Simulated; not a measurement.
The reference is SnO2 in the rutile structure (space group P4_2/mnm, No. 136; a = 4.828 Å, c = 3.238 Å).

Calculations: PBE, PAW, 420 eV (without spin-orbit coupling), earlier PAW set.

Before the change:

Valence-band top at Γ: 0.00, -0.73, -0.73 eV
Width of the top valence band: 1.18 eV
c/a ratio: 0.671
Electron mass: 0.16 mₑ along c, 0.17 mₑ across (at Γ)

One thing is altered: cell and atoms relaxed at a pressure of 60 GPa.

Task: What happens to the valence-band top at Γ?

Result: The valence-band top at Γ (three highest levels, from the VBM) goes from 0.00, -0.73, -0.73 eV to 0.00, -0.83, -0.83 eV.

Task: Estimate the effect on the width of the top valence band.

Result: The width of the top valence band increases by 0.27 eV to 1.45 eV.

Task: What happens to the c/a ratio?

Result: The c/a ratio goes up by 0.0325 to 0.703.

Task: Estimate the effect on the electron mass.

Result: The electron mass goes from 0.16 mₑ along c, 0.17 mₑ across (at Γ) to 0.25 mₑ along c, 0.29 mₑ across (at Γ).

The levels and masses belong to the bands next to the band gap. Load acts through the strain it causes; cell and atoms are relaxed under it. Effective masses come from finite differences of ±0.01 Å⁻¹. No phonon test of stability was made. The rutile symmetry was kept and no other phases were tried under pressure; real SnO2 leaves the rutile structure well below 60 GPa, so the compressed cell is hypothetical.
